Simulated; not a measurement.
**Amorphous Nb16O42Ti**

A CHGNet melt-quench gave the starting glass, which DFT then relaxed. O atoms were pushed apart under 1.9 Å during the dynamics, to hinder bonds among them. The hot cell started wider than the set density and was brought back towards it in steps. It is the lowest in DFT energy of 2 quenches. It is a model cell: composition and starting density were chosen by hand, and all elements were melted together. No dispersion term was used.

Methods: PBE, scalar-relativistic without spin-orbit coupling; r2SCAN, scalar-relativistic without spin-orbit coupling; HSE06, scalar-relativistic without spin-orbit coupling. Geometry, pressure, stress and energy are those of the PBE run. Its sampling: a 2×2×2 Γ-centred mesh; Fermi-Dirac width 0.02 eV; no spin polarisation. Other functionals are single points at the zone centre (r2SCAN at 500 eV; exact exchange cut at the cell's faces), free to take moments where seeds were set.

The number of atoms in the cell comes out as 59, the density (volume relaxed, without dispersion) comes out as 4.22 g/cm^3 and the volume per atom is 14.72 Å³. The pressure on a 2×2×2 Γ-centred mesh is 0.06 GPa, the largest force and stress component on that mesh (the relaxation ran on the zone centre alone) is 0.14 eV/Å and 1.5 GPa and the energy relative to Nb2O5 (C2/m) + anatase TiO2 (lowest mix at this level among the phases computed, not always the ambient ones) is 0.096 eV/atom. The gap on a 2×2×2 Γ-centred mesh (PBE) is 2.89 eV and the gap at the zone centre (PBE) is 2.99 eV. The gap at the zone centre (r2SCAN) is 3.36 eV and the gap at the zone centre (HSE06) is 4.39 eV.

Cut-offs for bonds: Nb-Nb 3.12 Å, Nb-O 2.60 Å, Nb-Ti 3.12 Å, O-O 1.58 Å, O-Ti 2.49 Å, Ti-Ti 3.12 Å. Two cations that share two anions don't count as bonded, nor two that share one unless they lie closer than Nb-Nb 3.04 Å, Nb-Ti 3.04 Å, Ti-Ti 3.04 Å.

The mean coordination of Nb by anions comes out as 5.62 (7 with 5, 8 with 6, 1 with 7), the mean coordination of O is 2.26 (31 with 2, 11 with 3) and the mean coordination of Ti by anions is 5.00 (1 with 5). The mean Nb-O bond is 2.006 Å (spread 0.161 Å, 90 counted) and the mean O-Ti bond is 1.913 Å (spread 0.076 Å, 5 counted).

Its density started from a set value of 4.26 g/cm³. The simulated quench (nominally 210 K/ps over its main leg) is rapid and tends to freeze in more defects than a deposited or slowly cooled glass has. One small periodic cell is one sample of the glass; other quenches scatter about these values. The volume was free in the relaxation, at fixed shape. Stress components on the final sampling reach 1.5 GPa. On a 2×2×2 Γ-centred mesh force components of up to 0.14 eV/Å stay, since the relaxation ran on the zone centre alone.
